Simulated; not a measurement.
Base system: CdF₂ in the fluorite structure (space group Fm-3m, No. 225; a = 5.384 Å). Axes: x, y, z lie along the cube axes.

All numbers come from an electronic-structure code, PBEsol, PAW, cutoff 420 eV, spin-orbit coupling left out.

The change: uniaxial strain ε_zz = −1.50 %, all other strain components held at zero; the atoms relax in the strained cell.

Predict the stress tensor and what it implies for the stiffness.

Stress of the strained cell less that of the base (GPa, compression positive):
```
   1.13    0.00    0.00
   0.00    1.13    0.00
   0.00    0.00    2.83
```

Then −Δσ_ii/ε with ε = -0.0150 gives secant stiffness values (nonlinear terms included at this strain): C33 ≈ 189 GPa, C13 ≈ 75 GPa and C23 ≈ 75 GPa.

No phonon test of stability was made.
